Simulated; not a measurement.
Base system: Bi in the A7 type structure (space group R-3m, No. 166; a = 4.473 Å, c = 11.280 Å (hexagonal axes)).

Level of theory: PBEsol-D3(BJ)/PAW, no SOC, earlier PAW set.

One change was made to it. Results:

The shortest interatomic distance falls by 0.428 Å to 2.635 Å; the density increases by 11.78 g/cm³, from 10.65 g/cm³ to 22.43 g/cm³; the band gap stays zero.

Name the change that was made.
A) Bi → Rh
B) Bi → Os
C) Bi → P
D) Bi → B

B, Bi → Os. For comparison, the shortest interatomic distance in the other runs: Bi → B gives 1.866 Å; Bi → Rh gives 2.478 Å; Bi → P gives 2.326 Å.

Spin-orbit coupling, missing from the scalar runs, can matter with Bi. Stability against distortions was not tested. As relaxed here, Os, B and Rh are hypothetical phases, not in the database extracts checked. For P in this form, whether it has been made was not checked. The final runs are not spin-polarised. Os (to Im-3m), B (to Pm-3m) and Rh (to Pm-3m) changed shape or symmetry markedly on relaxing and may have left the parent's structure type. Rh has a high density of states at the Fermi level and may be magnetic at this level. The program warned that a D3 coordination switch lies within reach, so dispersion energies are less smooth here. This is not the structure that P has at room temperature and ambient pressure.
